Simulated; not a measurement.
# Pressure series in ZnInGaO4

The reference is ZnInGaO4 (space group R3m, No. 160; a = 3.356 Å, c = 26.111 Å (hexagonal axes)). This is an ordered model with Ga and Zn in separate layers; in the real crystal they are mixed on the same sites.

Cell and atoms are relaxed at each pressure.

Calculations: Kohn–Sham DFT with the PBE functional, run with PAW and 420 eV plane waves, no SOC.

```csv
pressure (GPa),band gap (eV)
0,1.11
0.9,1.14
2.1,?
9,1.32
15,1.43
```

Question: Fit E_g = E₀ + αP + βP² to the rows shown and predict the withheld row.

Answer: Least squares on the printed values gives E₀ = 1.11 eV, α = 26.0 meV/GPa, β = -0.33 meV/GPa² (largest residual 0.00 eV); this predicts 1.17 eV, and the run gives 1.16 eV, in agreement.

Load acts through the strain it causes; cell and atoms are relaxed under it. No phonon test of stability was made. Competing high-pressure phases were not computed.
